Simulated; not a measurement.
## bcc Mo (1 1 0) on silicon (0 0 1), 2 S added to 5 surface sites at each interface (film strained to the substrate, started from cuts of the bulks and a machine-learned relaxation; slabs Si60 and Mo50S4, which can lie off the formulas)

A periodic stack without vacuum, bcc Mo (1 1 0) on silicon (0 0 1), 2 S added to 5 surface sites at each interface (film strained to the substrate, started from cuts of the bulks and a machine-learned relaxation; slabs Si60 and Mo50S4, which can lie off the formulas): substrate slab Si60, film Mo50S4, surface cells [[0, -1], [5, 1]] and [[3, 1], [8, 6]], film strained by +1.2 and +4.6 %, outermost planes Si/Si and Mo/Mo as cut, which need not be the usual terminations and can put a slab off its formula.

The start was prepared with a machine-learned potential, and the result is one local minimum, with the in-plane cell held and forces under 0.04 eV/Å; the film can end far from its bulk form.

Computed with PBE (plane waves to 420 eV, PAW). No spin–orbit coupling; the runs are not spin-polarised; PBE gaps are too small against experiment. Its k-point mesh 6×2×1, Fermi–Dirac width 0.05 eV.

| Item | Result |
|---|---|
| interface area | 74.8 Å² |
| period | 27.71 Å |
| heights between the nearest atoms of the two slabs at the two interfaces | 0.32 and 0.14 Å |
| Mo–Si contacts across the interfaces within 1.22 times the sum of covalent radii | 30, mean 2.69 Å |
| S–Si contacts across the interfaces within 1.22 times the sum of covalent radii | 5, mean 2.32 Å |
| hole barrier (PBE) | 0.30 eV |
| electron barrier (PBE) | 0.31 eV |

```
CELL_PARAMETERS angstrom
      5.47040    -0.00024    -0.04839
      8.20784    13.67330     0.11902
     -0.57954     1.07728    27.73183
ATOMIC_POSITIONS crystal
  Si 0.82641 0.04831 0.00858
  Si 0.17073 0.21659 0.05280
  Si 0.34488 0.43656 0.05117
  Si 0.52318 0.63761 0.04804
  Si 0.78344 0.82214 0.04951
  Si 0.27417 0.06425 0.01341
  Si 0.25202 0.32852 0.00895
  Si 0.26155 0.57840 0.00377
  Si 0.71955 0.71498 0.00164
  Si 0.99179 0.87751 0.99572
  Si 0.51982 0.02258 0.14126
  Si 0.70880 0.21952 0.14360
  Si 0.89271 0.42188 0.14761
  Si 0.08793 0.62274 0.14569
  Si 0.29352 0.83684 0.14088
  Si 0.62571 0.12102 0.09055
  Si 0.77891 0.32924 0.09768
  Si 0.94983 0.53038 0.09729
  Si 0.18296 0.73097 0.10176
  Si 0.38077 0.94311 0.08538
  Si 0.04017 0.01405 0.24244
  Si 0.23275 0.21199 0.24235
  Si 0.42548 0.41155 0.24406
  Si 0.61845 0.61684 0.24167
  Si 0.83671 0.81428 0.24233
  Si 0.13001 0.11686 0.19150
  Si 0.32024 0.31521 0.19341
  Si 0.50323 0.51789 0.19530
  Si 0.70282 0.72495 0.19246
  Si 0.92147 0.92039 0.19333
  Si 0.57408 0.00222 0.34138
  Si 0.76178 0.20300 0.33983
  Si 0.94804 0.40511 0.34152
  Si 0.15060 0.60486 0.34185
  Si 0.37395 0.80096 0.34172
  Si 0.64945 0.10827 0.29095
  Si 0.84835 0.30757 0.29154
  Si 0.03328 0.51055 0.29188
  Si 0.24477 0.70868 0.29293
  Si 0.45545 0.90765 0.29225
  Si 0.11977 0.98769 0.44066
  Si 0.28904 0.19425 0.43372
  Si 0.46574 0.39651 0.44113
  Si 0.67865 0.59132 0.44254
  Si 0.91003 0.79349 0.44141
  Si 0.17583 0.09625 0.38846
  Si 0.37725 0.30069 0.38808
  Si 0.55988 0.49957 0.39142
  Si 0.77870 0.69714 0.39452
  Si 0.99390 0.89641 0.39058
  Si 0.75610 0.96055 0.54433
  Si 0.81937 0.18314 0.51475
  Si 0.88373 0.40310 0.54563
  Si 0.10309 0.60777 0.53855
  Si 0.55354 0.75585 0.53930
  Si 0.69376 0.07892 0.48144
  Si 0.91653 0.29761 0.48234
  Si 0.07753 0.48656 0.49516
  Si 0.30804 0.68831 0.49449
  Si 0.54498 0.88579 0.49406
  Mo 0.64244 0.37348 0.61590
  Mo 0.03959 0.47484 0.61519
  Mo 0.85230 0.66934 0.61616
  Mo 0.45707 0.56631 0.61309
  Mo 0.66307 0.86444 0.61455
  Mo 0.24486 0.77097 0.61250
  Mo 0.05979 0.96423 0.61425
  Mo 0.84985 0.16915 0.61752
  Mo 0.45547 0.06672 0.61846
  Mo 0.24235 0.27324 0.61855
  Mo 0.06829 0.21117 0.69397
  Mo 0.47070 0.31019 0.69431
  Mo 0.27914 0.51190 0.69156
  Mo 0.87634 0.41366 0.69433
  Mo 0.07839 0.71030 0.69217
  Mo 0.66959 0.61304 0.69223
  Mo 0.47114 0.81082 0.69135
  Mo 0.27944 0.01119 0.69396
  Mo 0.87484 0.90875 0.69301
  Mo 0.68537 0.10970 0.69387
  Mo 0.50086 0.05203 0.77307
  Mo 0.90100 0.15206 0.77287
  Mo 0.70068 0.35195 0.77197
  Mo 0.30388 0.25114 0.77304
  Mo 0.49786 0.55337 0.77150
  Mo 0.10040 0.45250 0.77149
  Mo 0.89811 0.65372 0.77019
  Mo 0.69705 0.85372 0.77136
  Mo 0.29555 0.75440 0.77165
  Mo 0.10204 0.95269 0.77252
  Mo 0.92065 0.89586 0.85174
  Mo 0.32887 0.99466 0.85156
  Mo 0.12560 0.19300 0.85288
  Mo 0.72569 0.09273 0.85285
  Mo 0.92989 0.39498 0.84964
  Mo 0.52516 0.29141 0.85120
  Mo 0.32927 0.49389 0.84928
  Mo 0.11135 0.69849 0.84925
  Mo 0.72234 0.59654 0.84867
  Mo 0.52019 0.79363 0.85033
  Mo 0.35265 0.73787 0.93066
  Mo 0.74378 0.83525 0.92941
  Mo 0.55090 0.03270 0.93477
  Mo 0.16696 0.93211 0.92762
  Mo 0.36893 0.23804 0.93000
  Mo 0.96363 0.12541 0.93273
  Mo 0.74495 0.33727 0.92592
  Mo 0.51985 0.54727 0.92211
  Mo 0.11885 0.43700 0.92778
  Mo 0.94954 0.63633 0.92521
  S  0.49598 0.29593 0.55764
  S  0.16521 0.05781 0.55725
  S  0.72324 0.24326 0.99062
  S  0.78081 0.43665 0.98687
```
